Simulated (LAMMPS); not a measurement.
Surface tension of liquid Ni over temperature.

Computed with classical MD, pair style meam, file MoCoNiVFeAlCr_2nn.meam, run in LAMMPS.

| T (K) | surface tension | excess energy |
|---|---|---|
| 1730 | 0.98 ± 0.03 N/m | 1.6 J/m² |
| 1990 | 0.93 ± 0.03 N/m | 1.5 J/m² |
| 2330 | 0.84 ± 0.03 N/m | 1.5 J/m² |

Caution (rows 1730 and 1990): these liquids lie under the melting point of about 2030 K that MEAM MoCoNiVFeAlCr_2nn.meam gives, the second only slightly, so they are undercooled.

The ± values are statistical; the model's systematic error is not in them.
